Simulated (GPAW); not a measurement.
Worked example: self-consistent single point of MnAs (P6_3/mmc, 4 atoms in the cell) in GPAW.

Computed with LDA (Perdew-Wang 92), GPAW PAW datasets LDA (gpaw-data 1.0.1) (plane waves; GPAW).

```
MnAs
1.0
    3.70738     0.00000     0.00000
   -1.85369     3.21069     0.00000
    0.00000     0.00000     5.65507
Mn As
2 2
Direct
  0.00000   0.00000   0.00000
  0.00000   0.00000   0.50000
  0.66667   0.33333   0.75000
  0.33333   0.66667   0.25000
```
Moments meant for the start (each program seeds them in its own way; μB, in the order of the atoms Mn Mn As As): 4.0 4.0 0.0 0.0.

Reference input (self-consistent single point, DFT PBE, plane waves, GPAW PAW datasets PBE (gpaw-data 1.0.1)): spinpol = true; mode = pw; ecut = 850 eV; xc = PBE; kpts = 7 7 4; mesh shift (steps) = 0 0 0; occupations.name = fermi-dirac; occupations.width = 0.1 eV; nbands = -8; convergence.density = 1e-05 e/electron; symmetry.symmorphic = false; symmetry.tolerance = 0.0005. This run's input differs from it in these lines:

```diff
@@ -18,3 +18,3 @@
             mode=PW(850),
-            xc='PBE',
+            xc='LDA',
             kpts={'size': (7, 7, 4), 'gamma': True},
```

Its files differ too (potentials: GPAW PAW datasets LDA (gpaw-data 1.0.1)).

The program printed (abridged):

```
     iter     time        total  log10-change:  magmom
                         energy   eigst   dens
iter:   1 --:--:--   -32.602087                   +8.0101
iter:   2 --:--:--   -32.741025   -0.66  -1.42    +6.7366
iter:   3 --:--:--   -32.750223   -1.21  -1.46    +5.7863
iter:   4 --:--:--   -32.631976   -2.11  -1.61    +5.9362
iter:   5 --:--:--   -32.604143   -2.54  -1.63    +5.8255
iter:   6 --:--:--   -32.606929   -3.14  -2.36    +5.7704
iter:   7 --:--:--   -32.604404c  -2.67  -2.22    +5.7861
iter:   8 --:--:--   -32.596643c  -3.82  -2.42    +5.7704
iter:   9 --:--:--   -32.596820c  -5.39  -3.16    +5.7651
   [... lines left out ...]
iter:  11 --:--:--   -32.596239c  -5.99  -3.43    +5.7577
iter:  12 --:--:--   -32.596227c  -7.26  -4.02    +5.7556
iter:  13 --:--:--   -32.596203c  -7.55c -4.17    +5.7515
iter:  14 --:--:--   -32.596209c  -7.10  -4.15    +5.7517
iter:  15 --:--:--   -32.596230c  -6.64  -3.78    +5.7515
iter:  16 --:--:--   -32.596231c  -8.36c -4.25    +5.7516
iter:  17 --:--:--   -32.596229c  -7.74c -4.26    +5.7523
iter:  18 --:--:--   -32.596230c  -9.16c -4.73    +5.7524
iter:  19 --:--:--   -32.596229c  -9.08c -4.88    +5.7524
iter:  20 --:--:--   -32.596228c  -9.91c -4.98    +5.7525
iter:  21 --:--:--   -32.596227c  -9.73c -5.03c   +5.7525
Converged after 21 iterations.

Dipole moment: (0.000000, -0.000000, 0.000000) |e|*Ang

Total magnetic moment: (0.000000, 0.000000, 5.752452)
Local magnetic moments:
   0 Mn ( 0.000000,  0.000000,  2.849762)
   1 Mn ( 0.000000,  0.000000,  2.849762)
   2 As ( 0.000000,  0.000000, -0.085701)
   3 As ( 0.000000,  0.000000, -0.085701)

Energy contributions relative to reference atoms: (reference = -185750.759596)

Kinetic:        +15.547056
Potential:      -14.018706
External:        +0.000000
XC:             -34.385521
Entropy (-ST):   -0.101460
Local:           +0.311674
SIC:             +0.000000
--------------------------
Free energy:    -32.646957
Extrapolated:   -32.596227

Spin contamination: 0.295453 electrons
Showing only first 2 kpts
                      Up                     Down
   [... lines left out ...]
Fermi level: 7.51838
No gap
   [... lines left out ...]
Energy (eV): -32.596227

Forces in eV/Ang:
  0 Mn    0.00000   -0.00000    0.00000
  1 Mn    0.00000   -0.00000    0.00000
  2 As    0.00000    0.00000    0.00000
  3 As   -0.00000   -0.00000   -0.00000

Stress tensor:
     0.081082    -0.000000     0.000000
    -0.000000     0.081082     0.000000
     0.000000     0.000000     0.095450
Stress (GPa, Voigt): [12.9908 12.9908 15.2928  0.      0.     -0.    ]
```

The run converged in 21 iterations. GPAW prints stress with tension positive. Against the reference run the pressure goes from -3.16 to -13.76 GPa and the size of the net moment goes from 1.53 to 1.44 μB/atom.

The starting cell comes from a database of computed structures (which also holds hypothetical and non-ambient phases and stackings), without a prior relaxation at this level. Its lattice was rescaled by a random factor within 2.5 % of one. The magnetic order is the one reached from the typed start; others were not searched systematically. With a pressure of about -14 GPa the cell is away from its equilibrium volume at this level.

Cost on one core of a shared machine: roughly 2 min.
